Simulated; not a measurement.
**A computed series for MgSe: response to strain**

The reference is MgSe in the rock salt structure (space group Fm-3m, No. 225).

```cif
data_MgSe
_chemical_formula_sum 'Mg1 Se1'
_space_group_name_H-M_alt 'P 1'
_space_group_IT_number 1
_cell_length_a 3.85342
_cell_length_b 3.85342
_cell_length_c 3.85342
_cell_angle_alpha 60.000
_cell_angle_beta 60.000
_cell_angle_gamma 60.000
loop_
_space_group_symop_operation_xyz
  'x, y, z'
loop_
_atom_site_label
_atom_site_type_symbol
_atom_site_fract_x
_atom_site_fract_y
_atom_site_fract_z
_atom_site_occupancy
Mg1 Mg 0.00000 0.00000 0.00000 1
Se1 Se 0.50000 0.50000 0.50000 1
```

Strains are applied to the cell and any free atomic positions relax.

Level of theory: PBEsol (PAW, without spin-orbit coupling).

```tsv
isotropic strain (%)	band gap (eV)
-3	1.92
-2.5	?
-1.5	1.85
-1	1.82
0	1.78
0.5	1.75
1	1.73
1.5	1.71
3	1.64
```

Problem. Fit E_g = E₀ + Dε (ε in %) to the rows shown and predict the withheld row.

Solution. Least squares on the printed values gives E₀ = 1.78 eV, D = -46.6 meV per % of strain (largest residual 0.00 eV); this predicts 1.89 eV, and the run gives 1.89 eV, in agreement.

Whether these cells are dynamically stable was not tested.
